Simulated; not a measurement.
Base system: BP in the zinc blende structure (space group F-43m, No. 216; a = 4.5366 Å).

One thing is altered: every B is replaced by Al, then cell and atoms are relaxed.

All numbers come from r2SCAN/PAW, scalar-relativistic without spin-orbit coupling.

Base, band edges from the VBM (valence, conduction): X -4.36, 1.50; W -5.74, 5.74; L -1.87, 4.11; Γ 0.00, 3.60; K -3.71, 2.37; U -3.71, 2.37 eV.

Q: Give the band edges at the high-symmetry points of the new zone, measured from its valence-band maximum.

A: 
```json
[
 {"point": "Γ", "valence edge (eV)": "0.00", "conduction edge (eV)": "3.91"},
 {"point": "X", "valence edge (eV)": "-2.16", "conduction edge (eV)": "1.93"},
 {"point": "U", "valence edge (eV)": "-1.78", "conduction edge (eV)": "2.81"},
 {"point": "K", "valence edge (eV)": "-1.78", "conduction edge (eV)": "2.81"},
 {"point": "L", "valence edge (eV)": "-0.79", "conduction edge (eV)": "3.28"},
 {"point": "W", "valence edge (eV)": "-2.85", "conduction edge (eV)": "4.70"}
]
```

The gap is 1.93 eV, indirect, Γ → X.

Stability against distortions was not tested.
